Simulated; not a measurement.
Consider this model of 3C silicon carbide, Si vacancy. The frame is taken from a snapshot of dynamics held at 1100 K (mean kinetic temperature of the stretch 1235 K), run with the CHGNet potential and a short-range wall. The name is that of the starting crystal, which the dynamics can distort; the cell is held at a set size, which can lie a per cent or two off the relaxed lattice, and any defect was built in by hand and is neutral. The stretch lasted under a few ps.

```yaml
crystal:
  lattice:
    - [8.88552, 0.00000, 0.00000]
    - [0.00000, 8.88552, 0.00000]
    - [0.00000, 0.00000, 8.88552]
  atoms:
    - { symbol: Si, position: [0.99988, 0.00823, 0.99852] }
    - { symbol: C, position: [0.12403, 0.12821, 0.38290] }
    - { symbol: Si, position: [0.98627, 0.23383, 0.27683] }
    - { symbol: C, position: [0.10962, 0.36261, 0.13372] }
    - { symbol: Si, position: [0.24128, 0.01332, 0.25939] }
    - { symbol: C, position: [0.38179, 0.13262, 0.12491] }
    - { symbol: Si, position: [0.23166, 0.24582, 0.00893] }
    - { symbol: C, position: [0.38912, 0.36521, 0.37754] }
    - { symbol: Si, position: [0.01714, 0.99468, 0.51936] }
    - { symbol: C, position: [0.15536, 0.10959, 0.89819] }
    - { symbol: C, position: [0.12338, 0.39827, 0.58497] }
    - { symbol: Si, position: [0.27998, 0.01820, 0.76352] }
    - { symbol: C, position: [0.37922, 0.15741, 0.61060] }
    - { symbol: Si, position: [0.24878, 0.26036, 0.48468] }
    - { symbol: C, position: [0.38937, 0.37205, 0.88072] }
    - { symbol: Si, position: [0.99560, 0.50418, 0.00191] }
    - { symbol: C, position: [0.10989, 0.63825, 0.37148] }
    - { symbol: Si, position: [0.00796, 0.77260, 0.24737] }
    - { symbol: C, position: [0.12366, 0.89803, 0.13135] }
    - { symbol: Si, position: [0.25123, 0.48097, 0.26594] }
    - { symbol: C, position: [0.35630, 0.60673, 0.13104] }
    - { symbol: Si, position: [0.24799, 0.77390, 0.00843] }
    - { symbol: C, position: [0.36569, 0.86142, 0.37985] }
    - { symbol: Si, position: [0.98738, 0.50336, 0.48405] }
    - { symbol: C, position: [0.13919, 0.61696, 0.87841] }
    - { symbol: Si, position: [0.01507, 0.74263, 0.75886] }
    - { symbol: C, position: [0.14962, 0.88138, 0.63686] }
    - { symbol: Si, position: [0.25100, 0.49579, 0.73159] }
    - { symbol: C, position: [0.36452, 0.61957, 0.60857] }
    - { symbol: Si, position: [0.25668, 0.74262, 0.50915] }
    - { symbol: C, position: [0.39315, 0.88150, 0.85439] }
    - { symbol: Si, position: [0.50849, 0.01216, 0.99541] }
    - { symbol: C, position: [0.61184, 0.11490, 0.35596] }
    - { symbol: Si, position: [0.49546, 0.27410, 0.24148] }
    - { symbol: C, position: [0.62165, 0.38770, 0.11886] }
    - { symbol: Si, position: [0.74634, 0.97535, 0.24567] }
    - { symbol: C, position: [0.86829, 0.10875, 0.14892] }
    - { symbol: Si, position: [0.76038, 0.24520, 0.00377] }
    - { symbol: C, position: [0.85667, 0.36058, 0.38013] }
    - { symbol: Si, position: [0.49044, 0.99454, 0.49575] }
    - { symbol: C, position: [0.64927, 0.12366, 0.88055] }
    - { symbol: Si, position: [0.50885, 0.24596, 0.75218] }
    - { symbol: C, position: [0.61856, 0.37607, 0.63476] }
    - { symbol: Si, position: [0.78106, 0.99569, 0.75113] }
    - { symbol: C, position: [0.84554, 0.11683, 0.60135] }
    - { symbol: Si, position: [0.73338, 0.26289, 0.49026] }
    - { symbol: C, position: [0.85874, 0.38070, 0.89571] }
    - { symbol: Si, position: [0.48766, 0.49942, 0.99954] }
    - { symbol: C, position: [0.62262, 0.61443, 0.36139] }
    - { symbol: Si, position: [0.47747, 0.73833, 0.24215] }
    - { symbol: C, position: [0.60692, 0.86647, 0.12320] }
    - { symbol: Si, position: [0.76167, 0.50739, 0.24976] }
    - { symbol: C, position: [0.85876, 0.62406, 0.10242] }
    - { symbol: Si, position: [0.72254, 0.74779, 0.99528] }
    - { symbol: C, position: [0.87489, 0.86785, 0.36828] }
    - { symbol: Si, position: [0.49915, 0.50523, 0.48940] }
    - { symbol: C, position: [0.61765, 0.62318, 0.86823] }
    - { symbol: Si, position: [0.51284, 0.74570, 0.73638] }
    - { symbol: C, position: [0.62673, 0.87787, 0.61498] }
    - { symbol: Si, position: [0.75493, 0.48989, 0.77272] }
    - { symbol: C, position: [0.88803, 0.62143, 0.61554] }
    - { symbol: Si, position: [0.75247, 0.74299, 0.49771] }
    - { symbol: C, position: [0.89009, 0.85370, 0.88550] }
```

Method: PBE, scalar-relativistic without spin-orbit coupling (plane waves to 420 eV, PAW). Sampling: a 2×2×2 Γ-centred mesh; Fermi-Dirac width 0.01 eV; collinear spin, started from moments on atoms next to the defect (it ended at a net 2.0 μB; no other start was tried, so the spin state can be metastable).

### Question
What static pressure (without the ions' kinetic part) does the frame have on this sampling and cutoff?

### Answer
-3.44 GPa

### Question
Give the DFT forces beside those of the CHGNet potential, and the mean absolute difference of the components.

### Answer

```tsv
atom	Fx	Fy	Fz	Fx CHGNet	Fy CHGNet	Fz CHGNet
Si1	-0.24	-0.71	0.65	0.01	-0.40	0.13
C2	0.22	-0.83	0.96	0.00	-1.05	0.61
Si3	-0.18	1.06	-3.07	0.05	0.78	-2.19
C4	-0.06	0.68	1.29	-0.09	0.95	1.08
Si5	2.60	-1.09	-0.80	2.16	-0.51	-0.67
C6	-1.35	-0.29	0.50	-0.91	-0.20	0.35
Si7	3.37	2.90	0.75	3.40	2.14	0.81
C8	-2.22	2.52	0.09	-1.51	1.87	0.30
Si9	-1.70	1.04	-1.23	-2.48	1.01	-1.00
C10	-2.49	-1.59	-1.41	-2.18	-1.80	-1.21
C11	2.63	-1.09	1.43	2.14	-0.47	1.23
Si12	-2.59	0.04	-3.44	-2.14	0.52	-2.30
C13	0.08	-3.98	2.14	0.17	-3.15	1.17
Si14	-0.34	-0.42	2.33	-0.53	0.40	1.93
C15	-3.29	-1.36	-1.94	-2.81	-0.85	-1.54
Si16	1.24	-1.10	-0.13	0.57	-1.31	-0.28
C17	1.98	-1.69	0.02	1.77	-0.99	-0.23
Si18	-1.07	-2.67	-0.56	-1.06	-2.26	-0.41
C19	0.72	-1.08	-0.82	0.66	-0.79	-0.70
Si20	-2.46	2.09	-1.85	-2.40	1.34	-1.10
C21	0.81	2.17	-0.81	0.18	1.77	-0.67
Si22	0.75	-2.72	-1.42	0.87	-1.96	-1.43
C23	0.28	1.60	-1.02	0.38	1.40	-0.98
Si24	-0.09	0.21	0.06	0.63	-0.40	-0.28
C25	-0.85	0.76	-0.11	-0.16	0.80	0.29
Si26	0.19	-0.22	-1.48	0.16	-0.21	-1.14
C27	-1.33	-0.42	0.58	-0.83	-0.23	0.61
Si28	-0.28	-0.86	2.31	-0.57	-1.08	1.24
C29	3.71	-1.17	2.16	3.25	-1.00	2.20
Si30	-3.86	2.53	-2.39	-3.21	1.57	-2.03
C31	0.62	-0.95	3.28	0.61	-1.29	2.63
Si32	-0.12	-1.13	0.46	-0.71	-0.56	0.29
C33	0.43	0.65	1.10	0.08	0.72	0.73
Si34	2.63	-4.27	-1.51	2.04	-3.81	-0.89
C35	1.04	-0.58	0.65	1.27	-0.51	0.46
Si36	-1.77	1.88	1.08	-1.67	1.58	1.08
C37	0.92	1.53	-3.27	0.71	1.12	-2.46
Si38	-1.24	-0.13	2.22	-0.47	0.39	1.79
C39	2.86	3.78	-2.32	2.26	3.29	-2.01
Si40	0.99	1.65	-0.72	0.93	1.38	-0.65
C41	-1.45	-1.00	-1.26	-1.25	-1.07	-1.06
Si42	0.04	1.00	0.32	0.11	0.78	0.81
C43	1.34	1.27	-1.35	1.00	1.43	-1.13
Si44	-2.94	-0.31	0.82	-2.27	-0.17	0.03
C45	2.26	-0.74	-0.58	2.10	-0.86	-0.53
Si46	-2.17	-3.49	2.78	-2.01	-4.04	2.14
C47	2.63	0.05	0.85	1.98	0.25	1.13
Si48	1.33	0.84	0.22	0.92	0.55	0.04
C49	0.07	1.92	1.35	0.03	1.72	0.94
Si50	1.61	0.31	0.91	0.86	0.12	0.71
C51	0.33	0.16	-0.19	0.06	0.10	-0.19
Si52	-1.98	-1.60	-1.76	-1.58	-1.12	-1.39
C53	1.52	1.10	2.54	1.58	1.18	1.96
Si54	2.53	-0.11	0.06	2.08	-0.05	-0.03
C55	-0.05	0.21	1.81	0.24	0.10	1.76
Si56	0.85	-1.26	1.93	0.70	-0.89	1.48
C57	-0.50	-0.12	0.19	-0.59	-0.06	0.05
Si58	-1.47	0.36	0.09	-1.25	0.26	-0.25
C59	0.78	-0.78	0.47	0.68	-0.63	0.49
Si60	-1.51	1.57	-4.51	-0.99	1.10	-3.29
C61	-2.16	1.02	2.70	-1.99	0.99	2.38
Si62	-0.01	0.31	-0.33	0.04	0.27	-0.28
C63	-1.53	2.55	-0.84	-1.09	1.80	-0.55
```
(forces in eV/Å)
Mean absolute difference 0.332 eV/Å against an r.m.s. DFT component of 1.66 eV/Å.
